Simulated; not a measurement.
OH on the 1x1 (110) surface of bcc W, one in a 1x1 cell, started at the site 'bridge W-W (span 2.8 Å)'

Method: PBE (plane waves to 420 eV, PAW).

Slab: 4 W atoms a cell (6 atoms with the OH), 6.6 Å thick at the start under the adsorbate (thin: gaps and levels are the slab's own); k 12x12x1, smearing 0.1 eV, dipole-corrected; 2 atoms held, the rest relaxed; no symmetry held; no spin, no spin-orbit, no U, no dispersion correction. At the end it is bonded to 2 W. In PBE it is, or lies within 0.03 eV of, the lowest of the starts that converged.

The adsorption energy against H2O(g) − ½ H2(g) is -0.93 eV and the work function of the top face is 3.36 eV. The change of the work function comes out as -1.46 eV. The change of the step from the bottom to the top vacuum level, against the clean slab is -1.43 eV and the energy released by relaxation is 0.62 eV. The height of the binding atom over the mean of the host atoms within 0.3 Å of the top one is 1.673 Å. The distance from the binding atom to the nearest W of each of the top three layers, from the top layer down, is 2.17 Å, 4.11 Å and 6.29 Å, the largest move of a host atom is 0.03 Å and the cost is roughly 5 core-minutes.

A negative adsorption energy means that the adsorbate is more stable on the surface than in its reference.
